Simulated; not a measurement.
# Several settings converged on a (100) slab of GeS (cut from a parent of space group no. 62; 8 atoms in the cell)

```yaml
crystal:
  lattice:
    - [3.61395, 0.00000, 0.00000]
    - [0.00000, 4.53670, 0.00000]
    - [0.00000, 0.00000, 22.05029]
  atoms:
    - { symbol: Ge, position: [0.25000, 0.36689, 0.68254] }
    - { symbol: Ge, position: [0.75000, 0.63311, 0.31746] }
    - { symbol: Ge, position: [0.75000, 0.86689, 0.56265] }
    - { symbol: Ge, position: [0.25000, 0.13311, 0.43735] }
    - { symbol: S, position: [0.25000, 0.51479, 0.57592] }
    - { symbol: S, position: [0.75000, 0.48521, 0.42407] }
    - { symbol: S, position: [0.75000, 0.01479, 0.66926] }
    - { symbol: S, position: [0.25000, 0.98521, 0.33074] }
```

Base method: PBE (plane waves, PAW).

Base settings: basis.ecutwfc = 420 eV; kpoints.mp_grid.grid = 6 5 1; hamiltonian.xc = pbe; hamiltonian.pseudopotentials = {kind: paw} (the program's default PAW files); scf.occupations.method = fermi_dirac; scf.occupations.width = 0.01 eV.

The count of work is k-points × plane waves × bands × iterations; it is no time. Core times come from one kind of shared machine, to one figure; runs under 30 s give none.

**The k-point mesh**

Only quantities that move along the ladder and can be compared are tabulated.

| kpoints.mp_grid.grid | free energy less the last step's (meV/atom) | largest difference of a force vector from the last step's (eV/Å) | gap on the mesh (eV) | count of work / last | core time / last (rough) |
|---|---|---|---|---|---|
| 2 2 1 | 123.08 | 0.452 | 1.396 | 0.056 | – |
| 3 2 1 | 16.78 | 0.134 | 1.433 | 0.056 | – |
| 3 3 1 | 23.34 | 0.090 | 1.429 | 0.056 | – |
| 4 3 1 | 6.35 | 0.041 | 1.438 | 0.083 | – |
| 4 4 1 | 1.65 | 0.023 | 1.442 | 0.12 | – |
| 5 4 1 | -0.14 | 0.010 | 1.444 | 0.12 | – |
| 6 5 1 | 0.20 | 0.004 | 1.444 | 0.17 | – |
| 7 5 1 | 0.10 | 0.002 | 1.444 | 0.17 | – |
| 8 6 1 | 0.00 | 0.001 | 1.444 | 0.28 | – |
| 9 7 1 | -0.01 | 0.000 | 1.444 | 0.28 | – |
| 11 9 1 | 0.00 | 0.000 | 1.444 | 0.42 | – |
| 12 10 1 | 0.00 | 0.000 | 1.444 | 0.58 | 0.6 |
| 15 12 1 | 0.00 | 0.000 | 1.444 | 0.78 | 0.8 |
| 17 14 1 | 0.00 | 0.000 | 1.444 | 1.0 | 1 |

Coarsest kpoints.mp_grid.grid that holds the forces within 0.005 eV/Å of the last step, with all finer ones: 6 5 1, at 0.17 of the last step's count of work; the step before is off by 0.010 eV/Å.

Coarsest kpoints.mp_grid.grid that holds the free energy within 1 meV/atom of the last step, with all finer ones: 5 4 1, at 0.12 of the last step's count of work; the step before is off by 1.6 meV/atom.

**The depth of the slab**

The mesh stays at the base's, so the ladder's end is converged at best in this setting alone.

Only quantities that move along the ladder and can be compared are tabulated.

```tsv
atoms	gap on the mesh (eV)	count of work / last
8	1.444	0.13
16	1.282	0.45
24	1.225	1.0
```

Smallest size that holds the gap on the mesh within 0.1 eV: not settled: the last two steps still differ by 0.057 eV, over half the tolerance, so the ladder does not show it.

On the base run: the starting cell comes from a database of computed structures (which also holds hypothetical and non-ambient phases and stackings), without a prior relaxation at this level. The slab is cut from that crystal, and its faces are unrelaxed. Its lattice was rescaled by up to half a per cent. Spin polarisation is off, though cut faces can carry moments; a gap of a slab can lie between surface states.

Keys are those of the program.
